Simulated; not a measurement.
Electronic density of states of amorphous Si$_{28}$C$_{16}$N$_{24}$H$_{16}$, density 2.23 g/cm³, on a 2×2×2 Γ-centred mesh with a Gaussian width of 0.1 eV; energies count from the Fermi level, whose place inside the gap is arbitrary. Cell and mesh are small, so fine structure isn't converged. These are PBE, scalar-relativistic without spin-orbit coupling (plane waves to 420 eV, PAW) values and carry that method's errors. Sampling: a 2×2×2 Γ-centred mesh; Fermi-Dirac width 0.02 eV; no spin polarisation. So small a spacing is near the smearing width and the bands' dispersion over the mesh, so it is a value of this cell and mesh.

Preparation: random packing, a CHGNet melt and quench, and a DFT relaxation. N atoms were pushed apart under 1.9 Å during the dynamics, to hinder bonds among them. The hot cell started wider than the set density and was brought back towards it in steps. It is the lowest in DFT energy of 2 quenches. It is a model cell: composition and starting density were chosen by hand, and all elements were melted together. No dispersion term was used. Its density started from a set value of 2.23 and ended at 2.23 g/cm³. The simulated quench (nominally 630 K/ps over its main leg) is rapid and tends to freeze in more defects than a deposited or slowly cooled glass has. A cell of this size samples the disorder only roughly. The volume was held where the preparation left it, at a PBE pressure of -1.2 GPa (tension). Stress components on the final sampling reach 3.3 GPa. On a 2×2×2 Γ-centred mesh force components of up to 0.26 eV/Å stay, since the relaxation ran on the zone centre alone. The cell holds free molecules (1 H2).

(E - EF (eV), states/(eV atom)): (-12.00, 0.11); (-11.90, 0.08); (-11.80, 0.06); (-11.70, 0.07); (-11.60, 0.07); (-11.50, 0.05); (-11.40, 0.08); (-11.30, 0.13); (-11.20, 0.14); (-11.10, 0.16); (-11.00, 0.16); (-10.90, 0.13); (-10.80, 0.16); (-10.70, 0.21); (-10.60, 0.20); (-10.50, 0.18); (-10.40, 0.21); (-10.30, 0.20); (-10.20, 0.15); (-10.10, 0.14); (-10.00, 0.20); (-9.90, 0.22); (-9.80, 0.23); (-9.70, 0.23); (-9.60, 0.21); (-9.50, 0.20); (-9.40, 0.26); (-9.30, 0.26); (-9.20, 0.26); (-9.10, 0.27); (-9.00, 0.22); (-8.90, 0.22); (-8.80, 0.21); (-8.70, 0.24); (-8.60, 0.24); (-8.50, 0.22); (-8.40, 0.23); (-8.30, 0.26); (-8.20, 0.31); (-8.10, 0.34); (-8.00, 0.32); (-7.90, 0.27); (-7.80, 0.24); (-7.70, 0.25); (-7.60, 0.30); (-7.50, 0.37); (-7.40, 0.37); (-7.30, 0.31); (-7.20, 0.30); (-7.10, 0.35); (-7.00, 0.34); (-6.90, 0.31); (-6.80, 0.31); (-6.70, 0.32); (-6.60, 0.30); (-6.50, 0.32); (-6.40, 0.34); (-6.30, 0.30); (-6.20, 0.29); (-6.10, 0.30); (-6.00, 0.34); (-5.90, 0.40); (-5.80, 0.43); (-5.70, 0.39); (-5.60, 0.37); (-5.50, 0.38); (-5.40, 0.35); (-5.30, 0.30); (-5.20, 0.31); (-5.10, 0.35); (-5.00, 0.37); (-4.90, 0.30); (-4.80, 0.28); (-4.70, 0.29); (-4.60, 0.31); (-4.50, 0.36); (-4.40, 0.37); (-4.30, 0.30); (-4.20, 0.27); (-4.10, 0.29); (-4.00, 0.32); (-3.90, 0.32); (-3.80, 0.34); (-3.70, 0.39); (-3.60, 0.42); (-3.50, 0.40); (-3.40, 0.31); (-3.30, 0.24); (-3.20, 0.24); (-3.10, 0.30); (-3.00, 0.31); (-2.90, 0.28); (-2.80, 0.29); (-2.70, 0.24); (-2.60, 0.20); (-2.50, 0.24); (-2.40, 0.27); (-2.30, 0.27); (-2.20, 0.25); (-2.10, 0.22); (-2.00, 0.17); (-1.90, 0.11); (-1.80, 0.08); (-1.70, 0.10); (-1.60, 0.12); (-1.50, 0.16); (-1.40, 0.15); (-1.30, 0.15); (-1.20, 0.18); (-1.10, 0.20); (-1.00, 0.18); (-0.90, 0.17); (-0.80, 0.16); (-0.70, 0.15); (-0.60, 0.11); (-0.50, 0.09); (-0.40, 0.08); (-0.30, 0.09); (-0.20, 0.09); (-0.10, 0.07); (0.00, 0.05); (0.10, 0.05); (0.20, 0.09); (0.30, 0.12); (0.40, 0.14); (0.50, 0.15); (0.60, 0.20); (0.70, 0.26); (0.80, 0.21); (0.90, 0.13); (1.00, 0.11); (1.10, 0.15); (1.20, 0.20); (1.30, 0.22); (1.40, 0.21); (1.50, 0.22); (1.60, 0.24); (1.70, 0.22); (1.80, 0.17); (1.90, 0.17); (2.00, 0.18); (2.10, 0.21); (2.20, 0.19); (2.30, 0.18); (2.40, 0.23); (2.50, 0.22); (2.60, 0.24); (2.70, 0.26); (2.80, 0.26); (2.90, 0.26); (3.00, 0.25)

The gap on this mesh is 0.10 eV; the broadening fills part of it in the curve.
